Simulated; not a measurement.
Base system: K2Sn2O3 (space group R-3m, No. 166; a = 6.0216 Å, c = 14.0887 Å (hexagonal axes)).

Modification: every lattice vector is shortened by 2.50 %; the atoms relax in the strained cell.

Levels (PAW): PBEsol (420 eV, no SOC); r2SCAN (500 eV, no SOC); HSE06 (420 eV, without spin-orbit coupling).

At the geometry relaxed with PBEsol, these levels gave the following band gaps, in shuffled order: (a) 0.73 eV, (b) 1.41 eV, (c) 1.06 eV.

### Question
Match each gap to its level.

### Answer
(a) PBEsol; (b) HSE06; (c) r2SCAN.

Single points use the geometry relaxed with PBEsol. No phonon test of stability was made.
